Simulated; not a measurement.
## Input and output of a self-consistent single point for SiC (P6_3mc, 4 atoms in the cell) (unnamed code)

Method of the run: PBEsol, default PAW files made with PBE (plane waves; the unnamed code).

Input as run:

Unnamed-code input:
```yaml
crystal:
  lattice:
    - [1.53538000, -2.65935600, 0.00000000]
    - [1.53538000, 2.65935600, 0.00000000]
    - [0.00000000, 0.00000000, 5.03485000]
  atoms:
    - { symbol: Si, position: [0.66666667, 0.33333333, 0.50000000] }
    - { symbol: Si, position: [0.33333333, 0.66666667, 0.00000000] }
    - { symbol: C, position: [0.66666667, 0.33333333, 0.87500000] }
    - { symbol: C, position: [0.33333333, 0.66666667, 0.37500000] }
basis:
  ecutwfc: 30.9 Ry
kpoints:
  mp_grid: { grid: [9, 9, 5] }
hamiltonian:
  xc: pbesol
  pseudopotentials: { kind: paw }
scf:
  occupations: { method: fermi_dirac, width: 0.0037 Ry }
output:
  forces: true
  eigenvalues: true
  stress: true
```

Output (repeated stretches shortened):

```
WARN dft: RAYON_NUM_THREADS=1 ignored (pool sized by the plan → 1); use --threads N
Pseudopotentials: kind: paw
Pseudopotential: Si, paw, valence charge 4
Pseudopotential: C, paw, valence charge 4
Crystal: 4 atoms, lattice volume = 41.116 Å³
Basis set: ecut = 420.4159175005146 eV, 785 PW (Γ), exchange–correlation on 48×48×72 points (8 copies of the dense FFT grid, shifted against one another)
Bands: 12, of which v1, the nominal top of the filled ones, is band 8 counted from 1 (7 counted from 0)
Symmetry: 12 space group operations
Space group: P63mc (ITA 186), of the structure as read, at distance tolerance 3.5e-5 Å
k-points: 36 of 405 (time reversal used)
PAW frozen core: Si, regenerated for the run's functional, and the local potential with it
PAW frozen core: C, regenerated for the run's functional, and the local potential with it
Initial density: superposition of atomic densities (neutral atoms: chi_scale 0, normalization atom), corrected by the library's trained network
Initial wavefunctions: pseudopotential atomic-orbital guess
Eigensolver: davidson
Functional: x = pbesol(κ = 0.804, μ = 0.12345679012345678), c = pbesol(β = 0.046)
SCF iter   1: F=—  HF=-1737.413142 eV  |F-HF|=—  |Δ(HF+E_count)|=         —  Δρ=8.47e-3  dr2=3.58e-2  ethr=1.77e-3  ⟨swp⟩=5.2  Hψ=2816  notcnv=0
all-band conjugate gradients solve this SCF's bands
preconditioner: auto → none
SCF iter   2: F=—  HF=-1737.403216 eV  |F-HF|=—  |Δ(HF+E_count)|=   9.93e-3  Δρ=2.38e-3  dr2=1.85e-3  ethr=2.24e-4  ⟨swp⟩=2.6  Hψ=1099  notcnv=0
SCF iter   3: F=—  HF=-1737.402709 eV  |F-HF|=—  |Δ(HF+E_count)|=   5.06e-4  Δρ=7.68e-4  dr2=1.69e-4  ethr=1.16e-5  ⟨swp⟩=2.1  Hψ=661  notcnv=0
SCF iter   4: F=—  HF=-1737.402704 eV  |F-HF|=—  |Δ(HF+E_count)|=   5.44e-6  Δρ=1.11e-4  dr2=2.43e-6  ethr=1.06e-6  ⟨swp⟩=2.0  Hψ=718  notcnv=0
SCF iter   5: F=—  HF=-1737.402728 eV  |F-HF|=—  |Δ(HF+E_count)|=   2.43e-5  Δρ=8.19e-6  dr2=2.29e-8  ethr=1.52e-8  ⟨swp⟩=2.1  Hψ=719  notcnv=0
SCF iter   6: F=-1737.402728 eV  HF=-1737.402728 eV  |F-HF|=1.26e-10  |Δ(HF+E_count)|=   3.37e-9  Δρ=2.50e-6  dr2=1.46e-9  ethr=1.43e-10  ⟨swp⟩=2.0  Hψ=1476  notcnv=0
SCF 1 converged in 6 iterations: F = -1737.402728 eV  dr2 = 1.46e-9
SCF converged after 6 iterations
Free energy (F): -1737.402728 eV
Harris-Foulkes:  -1737.402728 eV  (|F-HF|=1.26e-10)
Internal energy: -1737.402728 eV  (E = F + TS)
E sigma→0 (E₀):  -1737.402728 eV
Fermi energy:    10.710578 eV
--- Per-component energies (eV) ---
  E_band       = 57.256211
  E_kinetic    = 271.352790
  E_local      = -208.560074  (includes V_loc(G=0)·N_el)
  E_nonlocal   = 104.093006
  E_hartree    = 63.856362
  E_xc         = -209.537766
  E_vxc        = -218.680020  (∫ρ·V_xc dr)
  E_paw        = -1188.725728  (= ΣΔE_a)
  E_vpaw       = -18.662006  (= ΣTr[D̂ρ^β])
  E_aug_tail   = 0.000029  (compensation charges beyond the density's cutoff)
  E_ewald      = -569.986670
  E_core_change = 0.105322  (= ΣΔE_core)
  E_smearing   = -0.000000  (= −TS)
  E_closure    = 0.000000  (closes the sum)
  Σ components = -1737.402728   (vs F -1737.402728, Δ=0.00e0)
--- Forces (eV/Å), atoms counted from 1 ---
  atom   1  Si    -0.00000000     0.00000000    -0.08392296
  atom   2  Si    -0.00000000    -0.00000000    -0.08392296
  atom   3  C      0.00000000    -0.00000000     0.08391791
  atom   4  C     -0.00000000     0.00000000     0.08391791
  max |Σ_I F_I| component: 1.01e-5 eV/Å
--- Stress (GPa, compression-positive) ---
        1.007110       0.000000       0.000000
        0.000000       1.007110       0.000000
        0.000000       0.000000       1.969881
  P = ⅓ Tr σ = 1.3280 GPa (13.280 kbar)
  The stress holds the Pulay correction. Without it, at fixed plane waves, as pw.x and ABINIT print it: P = 1.0345 GPa
--- Band table (eV; the first three rows and the last of 36) ---
  k-point 0: bands = ["-5.9871", "-2.3485", "0.8412", "8.3245", "8.3245", "9.5151", "9.6573", "9.6573", "14.4193", "15.8612", "16.2721", "16.2721"]
  k-point 1: bands = ["-5.7898", "-3.1044", "1.9153", "8.4344", "8.4344", "8.4932", "9.5096", "9.5096", "14.6002", "16.3388", "16.3388", "16.5746"]
  k-point 2: bands = ["-5.2062", "-4.2703", "4.0040", "6.3465", "8.7369", "8.7369", "9.1458", "9.1458", "15.1301", "15.9522", "16.6601", "16.6601"]
  k-point 35: bands = ["-1.1540", "-1.1540", "1.9580", "1.9580", "3.5314", "4.3657", "7.6774", "7.6774", "14.4936", "14.9659", "14.9659", "16.5003"]
```

The run converged in 6 iterations.

The starting cell has typed, rounded lattice constants, without a prior relaxation at this level. Its lattice was rescaled by up to half a per cent. The unnamed code's pressure includes its estimate of the finite-basis (Pulay) stress.
